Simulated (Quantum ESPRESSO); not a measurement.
# What a tighter setting buys: K_POINTS, YC₄O₈ (P4/n, 26 atoms in the cell)

Cell: a = 8.7971 Å, b = 8.7971 Å, c = 5.4403 Å, α = 90.00°, β = 90.00°, γ = 90.00°.

Method of the run: PBEsol, GBRV 1.5 ultrasoft (PBESOL) pseudopotentials (plane waves; Quantum ESPRESSO).

Base settings: ecutwfc = 40 Ry; ecutrho = 320 Ry; occupations = smearing; smearing = cold; degauss = 0.0147 Ry; potentials = {Y: y_pbesol_v1.4.uspp.F.UPF, C: c_pbesol_v1.2.uspp.F.UPF, O: o_pbesol_v1.2.uspp.F.UPF}; K_POINTS = automatic 2 2 4 0 0 0; conv_thr = 1e-09 Ry; mixing_beta = 0.7.

Misses are taken against the tightest run, automatic 5 5 8 0 0 0, which need not be fully converged itself. The energy is the free energy per atom.

The count of work is k-points × plane waves × bands × iterations; it is no time, and leaves out set-up, grids and terms that scale otherwise. Core times come from one kind of shared machine and are given to one figure; runs under 30 s give none.

The starting cell comes from a database of computed structures (which also holds hypothetical and non-ambient phases and stackings), without a prior relaxation at this level. Its lattice was rescaled by a random factor within 2.5 % of one. In the base run, with a pressure of about -10 GPa the cell is away from its equilibrium volume at this level. In the base run, forces exceed 1 eV/Å. Without a gap this mesh is coarse (it stands for a supercell whose shortest vector is 18 Å).

| K_POINTS | energy less reference (meV/atom) | pressure less reference (GPa) | largest difference in the force on any atom (eV/Å) | count of work / reference | core time / reference (rough) |
|---|---|---|---|---|---|
| automatic 1 1 1 0 0 0 | 61.48 | 1.28 | 2.104 | 0.026 | 0.04 |
| automatic 1 1 2 0 0 0 | -4.85 | 0.02 | 0.033 | 0.048 | 0.05 |
| automatic 2 2 2 0 0 0 | -7.06 | -0.03 | 0.015 | 0.15 | 0.09 |
| automatic 2 2 3 0 0 0 | 7.84 | 0.14 | 0.120 | 0.17 | 0.1 |
| automatic 2 2 4 0 0 0 | 0.15 | -0.02 | 0.016 | 0.24 | 0.1 |
| automatic 3 3 4 0 0 0 | 0.16 | -0.02 | 0.016 | 0.26 | 0.2 |
| automatic 3 3 5 0 0 0 | -0.57 | 0.02 | 0.014 | 0.26 | 0.2 |
| automatic 4 4 6 0 0 0 | 0.86 | 0.04 | 0.030 | 0.69 | 0.6 |
| automatic 5 5 8 0 0 0 | 0.00 | 0.00 | 0.000 | 1.0 | 1 |

Coarsest setting among those run that, with all tighter ones, holds the energy within 20 meV/atom of the reference: automatic 1 1 2 0 0 0, off by 4.9 meV/atom; it needs 0.048 of the reference's count of work and about 0.05 of the reference's time.

Smallest miss in the energy for at most 0.1 times the reference's count of work: automatic 1 1 2 0 0 0, with a miss of 4.9 meV/atom at a count of 0.048.

The step from automatic 1 1 2 0 0 0 to automatic 2 2 4 0 0 0: it takes the miss in the energy from 4.9 to 0.15 meV/atom, for 4.9 times the count of work and roughly 3 times the time.
